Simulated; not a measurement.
**Effect of As → P on As**

Take As in the A7 type structure (space group R-3m, No. 166; a = 3.746 Å, c = 9.754 Å (hexagonal axes); layered) as the base.

One thing is altered: every As is replaced by P, then cell and atoms are relaxed.

All numbers come from Kohn–Sham DFT with the PBEsol-D3(BJ) functional, run with PAW and 420 eV plane waves, no SOC, earlier PAW set. Γ-centred 17×17×17 mesh, Fermi–Dirac width 0.05 eV, for the changed cell.

| quantity | base | changed | shift |
|---|---|---|---|
| density | 6.30 g/cm³ | 3.72 g/cm³ | -2.58 g/cm³ |
| lattice parameter a | 3.746 Å | 3.397 Å | -0.349 Å |
| c/a ratio | 2.604 | 2.445 | -0.159 |
| space group | R-3m (No. 166) | R-3m (No. 166) | – |
| shortest interatomic distance | 2.518 Å | 2.326 Å | -0.192 Å |
| band gap | zero | zero | – |

Final structure:

```
P
1.0
    1.69830     0.98051     2.76796
   -1.69830     0.98051     2.76796
    0.00000    -1.96103     2.76796
P
2
Direct
  0.24201   0.24201   0.24201
  0.75799   0.75799   0.75799
```

Cost of the whole job for the changed cell (relaxation, final SCF and bands): around 2.2 core-minutes (rough).

No phonon test of stability was made. For P in this form, whether it has been made was not checked. This is not the structure that P has at room temperature and ambient pressure.
